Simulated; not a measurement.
Si (P6₃/mmc, No. 194; start mp-165; another form than the element's usual one) was calculated with G0W0@HSE06 (unnamed code hard PAW, contour deformation).

The same calculation (at the PBEsol cell, 20.056 Å³/atom) with different numerical settings; throughout: k mesh 3×3×2:

```json
[
 {"run": "1", "response cutoff (eV)": "100", "empty bands": "335", "quasiparticle gap on the mesh (eV)": "1.439", "quasiparticle gap at Γ (eV)": "1.901", "rough time": "3 core-min"},
 {"run": "2", "response cutoff (eV)": "150", "empty bands": "615", "quasiparticle gap on the mesh (eV)": "1.501", "quasiparticle gap at Γ (eV)": "1.946", "rough time": "10 core-min"},
 {"run": "3", "response cutoff (eV)": "200", "empty bands": "947", "quasiparticle gap on the mesh (eV)": "1.524", "quasiparticle gap at Γ (eV)": "1.963", "rough time": "20 core-min"},
 {"run": "4", "response cutoff (eV)": "250", "empty bands": "1323", "quasiparticle gap on the mesh (eV)": "1.536", "quasiparticle gap at Γ (eV)": "1.971", "rough time": "40 core-min"},
 {"run": "5", "response cutoff (eV)": "300", "empty bands": "1739", "quasiparticle gap on the mesh (eV)": "1.543", "quasiparticle gap at Γ (eV)": "1.976", "rough time": "70 core-min"}
]
```

In the column quasiparticle gap on the mesh (eV) the first row differs from the last by -0.104 and the next to last by -0.007.

The last row is no converged limit: other settings stay fixed. The gap on the mesh counts only the mesh's own k-points. A 3×3×2 mesh leaves out M, where this form of silicon has its conduction-band minimum, so the crystal's fundamental gap is smaller than the column shows.

Note: GW on a hybrid start was not checked against another program.

A start named mp-… is a Materials Project structure, which can be a computed phase never made.
